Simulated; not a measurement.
Registries of Zr-slab on MoSSe (MoSSe trigonal-prismatic (1H); the planes next to the gap being Se below and Zr above; layers strained to one cell); energies are over the lowest registry tried, which need not be among these:

A. parallel, shifted by (1/3,2/3), started at 2.9 Å; facing Zr atop Se
B. antiparallel, shifted by (2/3,1/3), started at 2.9 Å; facing atoms over hollows or bridges
C. antiparallel, shifted by (1/3,2/3), started at 2.9 Å; facing atoms over hollows or bridges
D. parallel, shifted by (2/3,1/3), started at 2.9 Å; facing atoms over hollows or bridges
E. parallel, no shift, started at 2.9 Å; facing atoms over hollows or bridges

Levels used, each named beside its values: PBE+D3(BJ) (plane waves to 420 eV, PAW); PBE (plane waves to 420 eV, PAW); r2SCAN (plane waves to 500 eV, PAW). Geometries and values that name no level are of the first. Spin–orbit coupling is left out; the runs are not spin-polarised. A dipole correction is on.

Problem. Order them by energy over the lowest registry, lowest first.

Solution. E (0.0 meV/Å²), B (8.8 meV/Å²), C (38.5 meV/Å²), D (40.5 meV/Å²), A (43.4 meV/Å²)
